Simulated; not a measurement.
Start of a relaxation of (GaAs)7/(CdS)7 wurtzite (11-20) superlattice on CdS (GaAs held in this type, which need not be the stable form):

```
CELL_PARAMETERS angstrom
      7.26807     0.00000     0.00000
      0.00000     6.82890     0.00000
      0.00000     0.00000    28.48833
ATOMIC_POSITIONS crystal
  Ga 0.00000 0.00000 0.00000
  As 0.00000 0.37600 0.00000
  Ga 0.66667 0.50000 0.00000
  As 0.66667 0.87600 0.00000
  Ga 0.50000 0.00000 0.06920
  As 0.50000 0.37600 0.06920
  Ga 0.16667 0.50000 0.06920
  As 0.16667 0.87600 0.06920
  Ga 0.00000 0.00000 0.13841
  As 0.00000 0.37600 0.13841
  Ga 0.66667 0.50000 0.13841
  As 0.66667 0.87600 0.13841
  Ga 0.50000 0.00000 0.20761
  As 0.50000 0.37600 0.20761
  Ga 0.16667 0.50000 0.20761
  As 0.16667 0.87600 0.20761
  Ga 0.00000 0.00000 0.27682
  As 0.00000 0.37600 0.27682
  Ga 0.66667 0.50000 0.27682
  As 0.66667 0.87600 0.27682
  Ga 0.50000 0.00000 0.34602
  As 0.50000 0.37600 0.34602
  Ga 0.16667 0.50000 0.34602
  As 0.16667 0.87600 0.34602
  Ga 0.00000 0.00000 0.41523
  As 0.00000 0.37600 0.41523
  Ga 0.66667 0.50000 0.41523
  As 0.66667 0.87600 0.41523
  Cd 0.50000 0.00000 0.48666
  S  0.50000 0.37600 0.48666
  Cd 0.16667 0.50000 0.48666
  S  0.16667 0.87600 0.48666
  Cd 0.00000 0.00000 0.56031
  S  0.00000 0.37600 0.56031
  Cd 0.66667 0.50000 0.56031
  S  0.66667 0.87600 0.56031
  Cd 0.50000 0.00000 0.63396
  S  0.50000 0.37600 0.63396
  Cd 0.16667 0.50000 0.63396
  S  0.16667 0.87600 0.63396
  Cd 0.00000 0.00000 0.70761
  S  0.00000 0.37600 0.70761
  Cd 0.66667 0.50000 0.70761
  S  0.66667 0.87600 0.70761
  Cd 0.50000 0.00000 0.78127
  S  0.50000 0.37600 0.78127
  Cd 0.16667 0.50000 0.78127
  S  0.16667 0.87600 0.78127
  Cd 0.00000 0.00000 0.85492
  S  0.00000 0.37600 0.85492
  Cd 0.66667 0.50000 0.85492
  S  0.66667 0.87600 0.85492
  Cd 0.50000 0.00000 0.92857
  S  0.50000 0.37600 0.92857
  Cd 0.16667 0.50000 0.92857
  S  0.16667 0.87600 0.92857
```

These are PBE (plane waves to 420 eV, PAW) values and carry that method's errors. Spin–orbit coupling is left out. Its k-point mesh 4×5×1, Fermi–Dirac width 0.01 eV.

Held fixed: cell quantities a, b, angles; free forces relaxed under 0.02 eV/Å.

### Question
What does it relax into, and how much energy is released?

### Answer
The energy falls by 0.746 eV, and the end has space group Pmc2_1, which the start had and the run cannot lower.

```
CELL_PARAMETERS angstrom
      7.26807     0.00000     0.00000
      0.00000     6.82890     0.00000
      0.00000     0.00000    28.64373
ATOMIC_POSITIONS crystal
  Ga 0.99910 0.98747 0.00020
  As 0.98784 0.35424 0.99950
  Ga 0.66757 0.48747 0.00020
  As 0.67882 0.85424 0.99950
  Ga 0.50701 0.97989 0.06844
  As 0.48908 0.35293 0.06764
  Ga 0.15966 0.47989 0.06844
  As 0.17758 0.85293 0.06764
  Ga 0.00320 0.98086 0.13748
  As 0.99268 0.35393 0.13832
  Ga 0.66347 0.48086 0.13748
  As 0.67399 0.85393 0.13832
  Ga 0.50245 0.98119 0.20761
  As 0.49327 0.35422 0.20761
  Ga 0.16421 0.48119 0.20761
  As 0.17340 0.85422 0.20761
  Ga 0.00320 0.98086 0.27775
  As 0.99268 0.35393 0.27690
  Ga 0.66347 0.48086 0.27775
  As 0.67399 0.85393 0.27690
  Ga 0.50701 0.97989 0.34678
  As 0.48908 0.35293 0.34759
  Ga 0.15966 0.47989 0.34678
  As 0.17758 0.85293 0.34759
  Ga 0.99910 0.98747 0.41503
  As 0.98784 0.35424 0.41572
  Ga 0.66757 0.48747 0.41503
  As 0.67882 0.85424 0.41572
  Cd 0.49974 0.01134 0.48605
  S  0.51119 0.39431 0.48545
  Cd 0.16692 0.51134 0.48605
  S  0.15547 0.89431 0.48545
  Cd 0.99246 0.02131 0.56035
  S  0.00677 0.39724 0.56177
  Cd 0.67420 0.52131 0.56035
  S  0.65990 0.89724 0.56177
  Cd 0.49612 0.02245 0.63490
  S  0.50379 0.39892 0.63370
  Cd 0.17054 0.52245 0.63490
  S  0.16288 0.89892 0.63370
  Cd 0.99820 0.02098 0.70761
  S  0.00210 0.39784 0.70761
  Cd 0.66846 0.52098 0.70761
  S  0.66456 0.89784 0.70761
  Cd 0.49612 0.02245 0.78033
  S  0.50379 0.39892 0.78153
  Cd 0.17054 0.52245 0.78033
  S  0.16288 0.89892 0.78153
  Cd 0.99246 0.02131 0.85488
  S  0.00677 0.39724 0.85346
  Cd 0.67420 0.52131 0.85488
  S  0.65990 0.89724 0.85346
  Cd 0.49974 0.01134 0.92918
  S  0.51119 0.39431 0.92978
  Cd 0.16692 0.51134 0.92918
  S  0.15547 0.89431 0.92978
```
